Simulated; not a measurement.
## Several settings converged on PtAl2 (I4mm, 3 atoms in the cell)

```
CELL_PARAMETERS angstrom
      0.00000     2.96387     2.96387
      2.96387     0.00000     2.96387
      2.96387     2.96387     0.00000
ATOMIC_POSITIONS crystal
  Al 0.25000 0.25000 0.25000
  Al 0.75000 0.75000 0.75000
  Pt 0.00843 0.00843 0.99157
```

Base method: PBE (plane waves, PAW).

Base settings: basis.ecutwfc = 420 eV; kpoints.mp_grid.grid = 10 10 10; hamiltonian.xc = pbe; hamiltonian.pseudopotentials = {kind: paw} (the program's default PAW files); scf.occupations.method = gaussian; scf.occupations.width = 0.1 eV.

The count of work is k-points × plane waves × bands × iterations; it is no time. 

**The width of Fermi-Dirac smearing**

In this ladder: kpoints.mp_grid.grid = 16 16 16; scf.occupations.method = fermi_dirac.

Narrow widths need finer meshes than wide ones, so the last steps can hold mesh noise.

Only quantities that move along the ladder and can be compared are tabulated; pressure and forces are left out, as mesh noise rules them at narrow widths.

```csv
scf.occupations.width,free energy less the last step's (meV/atom),energy extrapolated to zero width less the last step's (meV/atom)
1 eV,-594.09,18.06
0.5 eV,-152.49,-7.72
0.3 eV,-56.04,-1.14
0.2 eV,-24.19,0.10
0.1 eV,-4.75,0.12
0.05 eV,0.00,0.00
```

Widest scf.occupations.width that holds the energy extrapolated to zero width within 0.5 meV/atom of the last step, with all finer ones: 0.2 eV; the step before is off by 1.1 meV/atom.

Widest scf.occupations.width that holds the free energy within 2 meV/atom: not settled: the last two steps still differ by 4.8 meV/atom, over half the tolerance, so the ladder does not show it.

The extrapolation to zero width removes most of the smearing's effect on the energy.

**The width of Methfessel-Paxton smearing**

In this ladder: kpoints.mp_grid.grid = 16 16 16; scf.occupations.method = methfessel_paxton.

Narrow widths need finer meshes than wide ones, so the last steps can hold mesh noise.

Only quantities that move along the ladder and can be compared are tabulated; pressure and forces are left out, as mesh noise rules them at narrow widths.

```csv
scf.occupations.width,free energy less the last step's (meV/atom)
1 eV,-3.01
0.5 eV,0.14
0.3 eV,0.07
0.2 eV,-0.08
0.1 eV,-0.15
0.05 eV,0.00
```

Widest scf.occupations.width that holds the free energy within 0.5 meV/atom of the last step, with all finer ones: 0.5 eV; the step before is off by 3.0 meV/atom.

**The mesh under tetrahedron occupations**

In this ladder: scf.occupations.method = tetrahedron; scf.occupations.width = default.

Only quantities that move along the ladder and can be compared are tabulated.

```tsv
kpoints.mp_grid.grid	free energy less the last step's (meV/atom)	pressure (GPa)	largest difference of a force vector from the last step's (eV/Å)	count of work / last
4 4 4	-18.88	1.59	0.021	0.017
5 5 5	9.27	1.46	0.021	0.022
6 6 6	-0.61	1.32	0.003	0.036
8 8 8	-0.10	1.36	0.004	0.071
9 9 9	-0.30	1.35	0.002	0.090
12 12 12	0.47	1.35	0.002	0.20
15 15 15	0.08	1.34	0.001	0.35
18 18 18	-0.09	1.34	0.000	0.58
22 22 22	0.00	1.35	0.000	1.0
```

Coarsest kpoints.mp_grid.grid that holds the pressure within 0.05 GPa of the last step, with all finer ones: 6 6 6, at 0.036 of the last step's count of work; the step before is off by 0.11 GPa.

Coarsest kpoints.mp_grid.grid that holds the free energy within 5 meV/atom of the last step, with all finer ones: 6 6 6, at 0.036 of the last step's count of work; the step before is off by 9.3 meV/atom.

Coarsest kpoints.mp_grid.grid that holds the forces within 0.005 eV/Å of the last step, with all finer ones: 6 6 6, at 0.036 of the last step's count of work; the step before is off by 0.021 eV/Å.

On the base run: the starting cell has typed, rounded lattice constants, without a prior relaxation at this level. Its lattice was rescaled by up to half a per cent. One atom was moved a little off its site on purpose. Spin polarisation is off. The program's pressure includes its estimate of the finite-basis (Pulay) stress.

Left out of this page: 4 runs of the series outside the window shown, repeating another row's setting, or not comparable.

Keys are those of the program.
